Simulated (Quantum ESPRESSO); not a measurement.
## Quantum ESPRESSO run on Mg6NbZn (Amm2, 8 atoms in the cell): self-consistent single point

Method of the run: PBEsol, SSSP 1.1.2 efficiency (PBE) pseudopotentials (plane waves; Quantum ESPRESSO).

Input:

```fortran
&CONTROL
 calculation = 'scf'
 prefix = 'run'
 outdir = './out'
 pseudo_dir = './'
 tprnfor = .true.
 tstress = .true.
/
&SYSTEM
 ibrav = 0
 celldm(1) = 9.1733164240
 nat = 8
 ntyp = 3
 ecutwfc = 50
 ecutrho = 400
 occupations = 'smearing'
 smearing = 'fd'
 degauss = 0.0073499
 input_dft = 'pbesol'
/
&ELECTRONS
 conv_thr = 1.0d-10
 mixing_beta = 0.7
/
ATOMIC_SPECIES
Mg    24.3050  Mg.pbe-n-kjpaw_psl.0.3.0.UPF
Nb    92.9064  Nb.pbe-spn-kjpaw_psl.0.3.0.UPF
Zn    65.3800  Zn_pbe_v1.uspp.F.UPF
ATOMIC_POSITIONS {crystal}
Mg    0.0000000000    0.8284400000    0.3470200000
Mg    0.0000000000    0.3470200000    0.8284400000
Mg    0.0000000000    0.3322300000    0.3322300000
Mg    0.5000000000    0.6742500000    0.1616500000
Mg    0.5000000000    0.1616500000    0.6742500000
Mg    0.5000000000    0.1667100000    0.1667100000
Nb    0.5000000000    0.6730300000    0.6730300000
Zn    0.0000000000    0.8166700000    0.8166700000
K_POINTS {automatic}
4 4 4  0 0 0
CELL_PARAMETERS {alat}
   1.0000000000     0.0000000000     0.0000000000
   0.0000000000     0.6413074155     1.1147578132
   0.0000000000    -0.6413074155     1.1147578132
```

Output (repeated stretches shortened):

```
     file Mg.pbe-n-kjpaw_psl.0.3.0.UPF: wavefunction(s)  3S renormalized
     file Nb.pbe-spn-kjpaw_psl.0.3.0.UPF: wavefunction(s)  4S 4P renormalized

     Message from routine setup:
     using ibrav=0 with symmetry is DISCOURAGED, use correct ibrav instead
     G-vector sticks info
     --------------------
     sticks:   dense  smooth     PW     G-vecs:    dense   smooth      PW
     Sum        3453    1721    503               149267    52781    8205

     bravais-lattice index     =            0
     lattice parameter (alat)  =       9.1733  a.u.
     unit-cell volume          =    1103.7124 (a.u.)^3
     number of atoms/cell      =            8
     number of atomic types    =            3
     number of electrons       =        45.00
     number of Kohn-Sham states=           28
     kinetic-energy cutoff     =      50.0000  Ry
     charge density cutoff     =     400.0000  Ry
     scf convergence threshold =      1.0E-10
     mixing beta               =       0.7000
     number of iterations used =            8  plain     mixing
     Exchange-correlation= PBESOL
                           (   1   4  10   8   0   0   0)

     crystal axes: (cart. coord. in units of alat)
               a(1) = (   1.000000   0.000000   0.000000 )
               a(2) = (   0.000000   0.641307   1.114758 )
               a(3) = (   0.000000  -0.641307   1.114758 )

     reciprocal axes: (cart. coord. in units 2 pi/alat)
               b(1) = (  1.000000  0.000000 -0.000000 )
               b(2) = ( -0.000000  0.779657  0.448528 )
               b(3) = (  0.000000 -0.779657  0.448528 )

     ./Mg.pbe-n-kjpaw_psl.0.3.0.UPF
     Pseudo is Projector augmented-wave + core cor, Zval =  2.0
     Shape of augmentation charge: PSQ
     Using radial grid of 1129 points,  4 beta functions with:
     Q(r) pseudized with 0 coefficients

     ./Nb.pbe-spn-kjpaw_psl.0.3.0.UPF
     Pseudo is Projector augmented-wave + core cor, Zval = 13.0
     Shape of augmentation charge: PSQ
     Using radial grid of 1227 points,  6 beta functions with:
     Q(r) pseudized with 0 coefficients

     ./Zn_pbe_v1.uspp.F.UPF
     Pseudo is Ultrasoft, Zval = 20.0
     Using radial grid of  943 points,  6 beta functions with:
     Q(r) pseudized with  8 coefficients,  rinner =    1.100   1.100   1.100
                                                       1.100   1.100

     atomic species   valence    mass     pseudopotential
     Mg                2.00    24.30500     Mg( 1.00)
     Nb               13.00    92.90640     Nb( 1.00)
     Zn               20.00    65.38000     Zn( 1.00)

      4 Sym. Ops. (no inversion) found

   Cartesian axes

     site n.     atom                  positions (alat units)
         1        Mg     tau(   1) = (   0.0000000   0.3087382   1.3103532  )
         2        Mg     tau(   2) = (   0.0000000  -0.3087382   1.3103532  )
         3        Mg     tau(   3) = (   0.0000000   0.0000000   0.7407120  )
         4        Mg     tau(   4) = (   0.5000000   0.3287342   0.9318261  )
         5        Mg     tau(   5) = (   0.5000000  -0.3287342   0.9318261  )
         6        Mg     tau(   6) = (   0.5000000   0.0000000   0.3716826  )
         7        Nb     tau(   7) = (   0.5000000   0.0000000   1.5005309  )
         8        Zn     tau(   8) = (   0.0000000   0.0000000   1.8207785  )

     number of k points=    21  Fermi-Dirac smearing, width (Ry)=  0.0073
                       cart. coord. in units 2pi/alat
        k(    1) = (   0.0000000   0.0000000   0.0000000), wk =   0.0312500
        k(    2) = (   0.0000000  -0.1949143   0.1121320), wk =   0.1250000
        k(    3) = (   0.0000000   0.3898286  -0.2242640), wk =   0.0625000
   [... 18 lines left out ...]

     Dense  grid:   149267 G-vectors     FFT dimensions: (  60,  75,  75)

     Smooth grid:    52781 G-vectors     FFT dimensions: (  45,  54,  54)

     Initial potential from superposition of free atoms

     starting charge      44.9922, renormalised to      45.0000

     Self-consistent Calculation

     iteration #  1     ecut=    50.00 Ry     beta= 0.70
     Davidson diagonalization with overlap
     ethr =  1.00E-02,  avg # of iterations =  2.6

     Threshold (ethr) on eigenvalues was too large:
     Diagonalizing with lowered threshold

     Davidson diagonalization with overlap
     ethr =  5.08E-04,  avg # of iterations =  2.3

     total energy              =    -987.55499994 Ry
     estimated scf accuracy    <       0.24525129 Ry

     iteration #  2     ecut=    50.00 Ry     beta= 0.70
     Davidson diagonalization with overlap
     ethr =  5.45E-04,  avg # of iterations =  3.0

     total energy              =    -987.52310993 Ry
     estimated scf accuracy    <       0.45244566 Ry

     iteration #  3     ecut=    50.00 Ry     beta= 0.70
     Davidson diagonalization with overlap
     ethr =  5.45E-04,  avg # of iterations =  3.1

     total energy              =    -987.58006181 Ry
     estimated scf accuracy    <       0.56012957 Ry

   [... 9 blocks of this kind left out ...]

     iteration # 13     ecut=    50.00 Ry     beta= 0.70
     Davidson diagonalization with overlap
     ethr =  1.16E-12,  avg # of iterations =  6.8

     total energy              =    -987.64501801 Ry
     estimated scf accuracy    <          1.5E-10 Ry

     iteration # 14     ecut=    50.00 Ry     beta= 0.70
     Davidson diagonalization with overlap
     ethr =  3.34E-13,  avg # of iterations =  4.7

     End of self-consistent calculation

          k = 0.0000 0.0000 0.0000 (  6615 PWs)   bands (ev):

  -119.8108 -73.9825 -73.9764 -73.9400 -48.6302 -24.7869 -24.6885 -24.6717
    -1.1813  -0.7932  -0.7844  -0.7730  -0.7472  -0.7322   2.8767   3.4714
     3.5499   3.9271   4.1811   4.4289   4.9778   5.6510   5.6910   5.8651
     7.1251   7.2788   8.1395   9.3512

          k = 0.0000-0.1949 0.1121 (  6593 PWs)   bands (ev):

  -119.8108 -73.9825 -73.9764 -73.9399 -48.6302 -24.7869 -24.6885 -24.6719
    -0.8678  -0.7841  -0.7783  -0.7697  -0.7473  -0.7337   1.6665   2.7473
     3.0785   4.4590   4.8533   4.9712   5.6363   5.7199   6.0910   6.3912
     7.2580   7.3286   8.2118   8.3291

   [... 19 blocks of this kind left out ...]

     the Fermi energy is     6.0850 ev

!    total energy              =    -987.64501801 Ry
     estimated scf accuracy    <          2.5E-11 Ry
     smearing contrib. (-TS)   =      -0.01222546 Ry
     internal energy E=F+TS    =    -987.63279256 Ry

     The total energy is F=E-TS. E is the sum of the following terms:
     one-electron contribution =    -637.37573697 Ry
     hartree contribution      =     328.84412360 Ry
     xc contribution           =     -79.83142607 Ry
     ewald contribution        =    -211.98229354 Ry
     one-center paw contrib.   =    -387.28745958 Ry

     convergence has been achieved in  14 iterations

     Forces acting on atoms (cartesian axes, Ry/au):

     atom    1 type  1   force =     0.00000000    0.00075453   -0.00013384
     atom    2 type  1   force =     0.00000000   -0.00075453   -0.00013384
     atom    3 type  1   force =     0.00000000    0.00000000   -0.00008762
     atom    4 type  1   force =     0.00000000    0.00080657   -0.00118709
     atom    5 type  1   force =     0.00000000   -0.00080657   -0.00118709
     atom    6 type  1   force =     0.00000000    0.00000000    0.00141051
     atom    7 type  2   force =     0.00000000    0.00000000    0.00562108
     atom    8 type  3   force =     0.00000000    0.00000000   -0.00430212

     Total force =     0.007576     Total SCF correction =     0.000019

          total   stress  (Ry/bohr**3)                   (kbar)     P=      -16.18
  -0.00015430   0.00000000   0.00000000          -22.70        0.00        0.00
   0.00000000  -0.00008666   0.00000000            0.00      -12.75        0.00
   0.00000000   0.00000000  -0.00008894            0.00        0.00      -13.08

   JOB DONE.
```

The run converged in 14 iterations.

The starting cell comes from a database of computed structures (which also holds hypothetical and non-ambient phases and stackings), without a prior relaxation at this level. Spin polarisation is off.

Cost on one core of a shared machine: roughly 3 min.
